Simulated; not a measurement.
## Ca(OH)2: pressure series

Take Ca(OH)₂ (space group P-3m1, No. 164; layered) as the base.

```xyz
5
Lattice="3.6233 0.0000 0.0000 -1.8117 3.1379 0.0000 0.0000 0.0000 5.0011" Properties=species:S:1:pos:R:3 pbc="T T T"
Ca     0.0000     0.0000     0.0000
H      1.8117     1.0460     2.8865
H      0.0000     2.0919     2.1146
O      1.8117     1.0460     3.8571
O      0.0000     2.0919     1.1440
```

Cell and atoms are relaxed at each pressure.

Method: PBE, PAW, 420 eV (spin-orbit coupling left out).

Two rows of this table had their results exchanged by mistake.

| pressure | volume per atom (Å³) | shortest distance (Å) | band gap |
|---|---|---|---|
| pressure −1 GPa | 12.34 | 0.970 | 3.82 eV |
| pressure 1.8 GPa | 6.88 | 0.961 | 4.53 eV |
| pressure 4.2 GPa | 10.15 | 0.971 | 4.51 eV |
| pressure 9 GPa | 9.43 | 0.970 | 4.82 eV |
| pressure 18 GPa | 8.60 | 0.968 | 5.26 eV |
| pressure 30 GPa | 7.90 | 0.966 | 5.18 eV |
| pressure 45 GPa | 7.31 | 0.963 | 4.84 eV |
| pressure 60 GPa | 10.70 | 0.971 | 4.31 eV |

Problem. Which two?

Solution. The rows for pressure 1.8 GPa and pressure 60 GPa: the volume has to fall steadily with pressure, so 10.70 Å³ belongs to pressure 1.8 GPa and 6.88 Å³ to pressure 60 GPa.

Load acts through the strain it causes; cell and atoms are relaxed under it. No phonon test of stability was made. Competing high-pressure phases were not computed. No dispersion term is included, though the crystal is made of layers, chains or molecules, so its spacings can come out too wide.
